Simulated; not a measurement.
**BAs, pressure series**

The parent structure is BAs in the zinc blende structure (space group F-43m, No. 216; a = 4.7679 Å).

Cell and atoms are relaxed at each pressure.

All numbers come from PBEsol/PAW, scalar-relativistic without spin-orbit coupling.

| P (GPa) | V (Å³/atom) |
|---|---|
| -1.99 | 13.748 |
| -0.99 | 13.646 |
| 0.90 | 13.463 |
| 2.10 | 13.353 |
| 4.50 | 13.146 |
| 8.98 | 12.798 |
| 15.00 | 12.392 |
| 22.50 | 11.961 |
| 30.00 | 11.590 |

### Question
Fit a third-order Birch–Murnaghan equation of state.

### Answer
Least squares on P(V) = (3B₀/2)[(V₀/V)^(7/3) − (V₀/V)^(5/3)]·[1 + (3/4)(B₀′ − 4)((V₀/V)^(2/3) − 1)] gives V₀ = 13.55 Å³/atom, B₀ = 141 GPa and B₀′ = 4.0.

Load acts through the strain it causes; cell and atoms are relaxed under it. No phonon test of stability was made. Competing high-pressure phases were not computed.
